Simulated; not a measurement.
Cell and atoms of molten Si$_{30}$N$_{40}$C: The frame is taken from the liquid, at a set temperature of 3300 K (mean kinetic temperature of the stretch 3364 K), run with the CHGNet potential and a short-range wall. N atoms were pushed apart under 1.9 Å during the dynamics, to hinder bonds among them. The volume is set by the preparation, not predicted. It is a model cell: composition and starting density were chosen by hand, and all elements were melted together. Levels lie close to the Fermi energy in this frame, and no moments were tried. The stretch lasted under a few ps.

```yaml
crystal:
  lattice:
    - [9.27765, 0.00000, 0.00000]
    - [0.00000, 9.27765, 0.00000]
    - [0.00000, 0.00000, 9.27765]
  atoms:
    - { symbol: Si, position: [0.87917, 0.23000, 0.59955] }
    - { symbol: Si, position: [0.80419, 0.82545, 0.29331] }
    - { symbol: Si, position: [0.45337, 0.46703, 0.88320] }
    - { symbol: Si, position: [0.60807, 0.65275, 0.34567] }
    - { symbol: Si, position: [0.24473, 0.60999, 0.69965] }
    - { symbol: Si, position: [0.57531, 0.00960, 0.92268] }
    - { symbol: Si, position: [0.45794, 0.72544, 0.13325] }
    - { symbol: Si, position: [0.17500, 0.85982, 0.18670] }
    - { symbol: Si, position: [0.03589, 0.37678, 0.32244] }
    - { symbol: Si, position: [0.62063, 0.71110, 0.63287] }
    - { symbol: Si, position: [0.17500, 0.58530, 0.39419] }
    - { symbol: Si, position: [0.78537, 0.96915, 0.76445] }
    - { symbol: Si, position: [0.64223, 0.22845, 0.82767] }
    - { symbol: Si, position: [0.24871, 0.20210, 0.48747] }
    - { symbol: Si, position: [0.76685, 0.50041, 0.80532] }
    - { symbol: Si, position: [0.30050, 0.44093, 0.22898] }
    - { symbol: Si, position: [0.35928, 0.83930, 0.56445] }
    - { symbol: Si, position: [0.91698, 0.53319, 0.55158] }
    - { symbol: Si, position: [0.23589, 0.10192, 0.79047] }
    - { symbol: Si, position: [0.46512, 0.47543, 0.56065] }
    - { symbol: Si, position: [0.98480, 0.73271, 0.85046] }
    - { symbol: Si, position: [0.85611, 0.02542, 0.08383] }
    - { symbol: Si, position: [0.40435, 0.84007, 0.88314] }
    - { symbol: Si, position: [0.08822, 0.02438, 0.94600] }
    - { symbol: Si, position: [0.58154, 0.94836, 0.34019] }
    - { symbol: Si, position: [0.21999, 0.36566, 0.96952] }
    - { symbol: Si, position: [0.05289, 0.04257, 0.63070] }
    - { symbol: Si, position: [0.45417, 0.12551, 0.60299] }
    - { symbol: Si, position: [0.57739, 0.24773, 0.36030] }
    - { symbol: Si, position: [0.66879, 0.68247, 0.99674] }
    - { symbol: N, position: [0.22138, 0.30058, 0.32052] }
    - { symbol: N, position: [0.70313, 0.80574, 0.43577] }
    - { symbol: N, position: [0.53411, 0.91224, 0.10309] }
    - { symbol: N, position: [0.55783, 0.48770, 0.38028] }
    - { symbol: N, position: [0.49448, 0.20784, 0.21470] }
    - { symbol: N, position: [0.60451, 0.10798, 0.71184] }
    - { symbol: N, position: [0.63258, 0.84237, 0.79063] }
    - { symbol: N, position: [0.31979, 0.22874, 0.69934] }
    - { symbol: N, position: [0.48620, 0.94925, 0.51405] }
    - { symbol: N, position: [0.08147, 0.19984, 0.53627] }
    - { symbol: N, position: [0.27550, 0.51607, 0.53237] }
    - { symbol: N, position: [0.49161, 0.63552, 0.96400] }
    - { symbol: N, position: [0.97909, 0.90403, 0.84765] }
    - { symbol: N, position: [0.75652, 0.07180, 0.91771] }
    - { symbol: N, position: [0.55019, 0.54450, 0.70665] }
    - { symbol: N, position: [0.87896, 0.38889, 0.71921] }
    - { symbol: N, position: [0.49224, 0.69473, 0.52428] }
    - { symbol: N, position: [0.25300, 0.89209, 0.02858] }
    - { symbol: N, position: [0.64375, 0.39367, 0.89272] }
    - { symbol: N, position: [0.42197, 0.01063, 0.83522] }
    - { symbol: N, position: [0.33650, 0.64176, 0.24751] }
    - { symbol: N, position: [0.12233, 0.19854, 0.89206] }
    - { symbol: N, position: [0.69754, 0.65920, 0.18752] }
    - { symbol: N, position: [0.45090, 0.28233, 0.50192] }
    - { symbol: N, position: [0.02934, 0.98446, 0.16673] }
    - { symbol: N, position: [0.97076, 0.57401, 0.35545] }
    - { symbol: N, position: [0.84042, 0.30712, 0.13866] }
    - { symbol: N, position: [0.08473, 0.50915, 0.07388] }
    - { symbol: N, position: [0.27988, 0.78060, 0.75704] }
    - { symbol: N, position: [0.23076, 0.98932, 0.55780] }
    - { symbol: N, position: [0.91600, 0.31915, 0.42838] }
    - { symbol: N, position: [0.71729, 0.96908, 0.21794] }
    - { symbol: N, position: [0.04044, 0.64793, 0.01238] }
    - { symbol: N, position: [0.28798, 0.50224, 0.82038] }
    - { symbol: N, position: [0.18544, 0.76662, 0.39780] }
    - { symbol: N, position: [0.79468, 0.64504, 0.63673] }
    - { symbol: N, position: [0.82331, 0.64848, 0.88912] }
    - { symbol: N, position: [0.36093, 0.39312, 0.04488] }
    - { symbol: N, position: [0.87585, 0.03266, 0.62792] }
    - { symbol: N, position: [0.45186, 0.09679, 0.31264] }
    - { symbol: C, position: [0.94461, 0.23335, 0.16526] }
```

Computed with PBE, scalar-relativistic without spin-orbit coupling (plane waves to 420 eV, PAW). Sampling: the zone centre alone; Fermi-Dirac width 0.1 eV; no spin polarisation. One k-point is coarse where levels lie close to the Fermi energy, as here: forces can move by some tenths of an eV/Å on a denser mesh.

Task: What static pressure (without the ions' kinetic part) does the frame have on this sampling and cutoff?

Result: 8.96 GPa

Task: Give the DFT forces beside those of the CHGNet potential, and the mean absolute difference of the components.

Result: 
```csv
atom,Fx,Fy,Fz,Fx CHGNet,Fy CHGNet,Fz CHGNet
Si1,1.90,3.20,-2.90,2.07,2.00,-1.93
Si2,4.01,-1.90,-2.61,1.43,-1.54,-1.61
Si3,2.11,1.46,0.19,2.06,0.76,0.10
Si4,-1.85,0.77,2.35,-0.51,1.24,2.02
Si5,-3.72,1.01,-2.78,-1.17,1.27,-2.92
Si6,-0.44,-0.97,3.08,0.39,-1.76,2.04
Si7,-0.73,1.63,1.08,0.01,0.71,-0.24
Si8,-1.88,-1.24,2.94,-1.51,-1.04,3.09
Si9,0.79,0.52,-3.42,1.21,0.84,-2.13
Si10,4.97,0.68,3.92,3.99,0.73,3.15
Si11,-0.89,3.45,-0.69,-0.61,1.69,-0.49
Si12,-1.47,-2.57,1.02,-1.74,-2.23,0.87
Si13,1.66,1.70,3.13,1.46,1.29,2.34
Si14,1.98,0.63,-0.34,2.53,0.37,0.60
Si15,-0.96,0.33,-4.41,-0.67,0.75,-2.82
Si16,3.10,0.86,-2.74,1.94,0.90,-1.78
Si17,-3.75,-0.98,-1.53,-3.65,-1.93,-0.76
Si18,-0.85,-0.55,-0.30,-1.13,-0.94,-0.90
Si19,4.47,-0.68,-2.43,3.10,-1.43,-1.06
Si20,-0.11,0.34,-5.15,0.01,0.31,-3.72
Si21,1.57,-5.75,-0.11,0.20,-3.91,0.70
Si22,0.06,0.76,3.48,-0.02,0.51,2.20
Si23,-4.03,-2.65,1.68,-1.83,-2.21,1.88
Si24,0.07,-3.28,3.63,0.36,-2.49,3.96
Si25,-3.53,1.87,2.54,-1.03,-0.18,0.51
Si26,-10.07,1.27,-6.51,-8.09,0.53,-5.10
Si27,6.02,-2.08,-1.80,3.83,-0.55,-1.42
Si28,1.24,-1.57,1.56,0.52,-0.94,1.20
Si29,2.68,4.01,3.10,1.58,4.18,2.66
Si30,3.24,1.58,0.85,2.03,0.66,0.38
N31,-1.53,0.20,0.13,-1.05,1.00,-0.06
N32,-1.07,-0.54,0.06,-1.29,0.10,-0.71
N33,-1.60,-3.35,-4.97,-0.99,-1.87,-1.82
N34,-0.27,-4.05,1.61,-0.42,-4.41,1.15
N35,-2.17,-1.51,-3.03,-1.75,-2.42,-1.50
N36,2.58,0.52,-2.81,1.52,0.61,-2.27
N37,1.73,-0.21,0.29,0.83,-0.03,0.27
N38,1.41,-0.05,-1.20,0.94,-0.15,-2.12
N39,1.55,3.97,0.54,1.87,3.75,-0.32
N40,-4.65,-1.00,3.94,-3.71,-0.45,1.92
N41,-0.32,0.76,2.08,-0.54,0.18,1.80
N42,0.56,2.48,1.32,-0.05,2.31,1.13
N43,-2.57,2.89,-0.06,-0.81,3.25,-0.04
N44,0.76,1.19,2.53,0.11,0.98,1.41
N45,0.30,-1.63,2.96,0.04,-1.80,2.01
N46,1.15,-2.49,-2.81,1.19,-2.02,-2.47
N47,-5.86,0.25,-4.31,-4.80,0.16,-3.07
N48,0.05,-0.11,-1.86,-0.02,0.28,-2.11
N49,-1.48,-0.90,1.95,-1.39,-0.70,1.46
N50,-4.80,1.18,-0.70,-4.10,1.85,-0.33
N51,1.24,-2.17,-1.73,-0.01,-1.75,-1.41
N52,0.09,3.31,3.92,-0.53,1.99,2.74
N53,0.98,1.45,-2.56,0.76,1.45,-1.73
N54,1.19,-0.02,-0.29,0.49,0.19,-0.36
N55,-0.60,-0.81,-2.14,-0.21,-0.26,-2.06
N56,2.47,-1.13,1.93,2.30,-2.07,1.67
N57,0.84,-1.27,-0.25,1.16,-0.87,-0.14
N58,-0.32,2.85,-3.01,-0.83,3.88,-2.64
N59,2.14,0.10,-2.88,0.94,-0.30,-2.56
N60,-0.57,0.23,0.45,-1.11,1.09,0.58
N61,-5.65,-0.20,5.17,-4.68,-0.60,5.28
N62,5.38,2.04,-0.90,3.44,1.53,-0.38
N63,2.81,-4.78,3.91,3.34,-4.73,3.22
N64,-1.35,-5.39,4.23,-1.23,-4.35,3.32
N65,-0.40,3.56,-0.50,0.93,3.03,-2.02
N66,0.93,-1.58,-1.24,1.23,-1.51,-0.70
N67,-2.45,-0.38,3.60,-1.90,-0.20,2.73
N68,6.24,0.24,5.24,6.27,0.44,4.43
N69,-0.83,2.71,-2.21,-0.46,2.12,-2.29
N70,0.72,-0.73,-2.35,0.01,1.34,-2.06
C71,-2.20,2.54,-0.89,-2.22,1.40,-0.77
```
(forces in eV/Å)
Mean absolute difference 0.671 eV/Å against an r.m.s. DFT component of 2.57 eV/Å.
